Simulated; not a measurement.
## A computed series for IrO2: element substitutions

Start from IrO2 in the rutile structure (space group P4_2/mnm, No. 136).

```
CELL_PARAMETERS angstrom
      4.47181     0.00000     0.00000
      0.00000     4.47181     0.00000
      0.00000     0.00000     3.15362
ATOMIC_POSITIONS crystal
  Ir 0.00000 0.00000 0.00000
  Ir 0.50000 0.50000 0.50000
  O  0.30879 0.30879 0.00000
  O  0.80879 0.19121 0.50000
  O  0.19121 0.80879 0.50000
  O  0.69121 0.69121 0.00000
```

Each row replaces one element on all its sites; cell and atoms are relaxed.

The values are results of an electronic-structure code, PBEsol, PAW, cutoff 420 eV, scalar-relativistic without spin-orbit coupling, not measurements.

| variant | lattice parameter a | c/a ratio |
|---|---|---|
| base | 4.472 Å | 0.705 |
| Ir → Os | (withheld) | (withheld) |
| O → Se | 5.598 Å | 0.697 |
| O → Cl | 5.525 Å | 0.676 |

### Question
What belongs in the blanks?

### Answer

- Ir → Os, lattice parameter a: 4.455 Å
- Ir → Os, c/a ratio: 0.714

Stability against distortions was not tested. As relaxed here, IrSe2 is a hypothetical phase, not in the database extracts checked. For IrCl2 in this form, whether it has been made was not checked. No Hubbard U is applied, and correlation can decide whether such a compound is a metal. The final runs are not spin-polarised. IrSe2 and IrCl2 have a high density of states at the Fermi level and may be magnetic at this level.
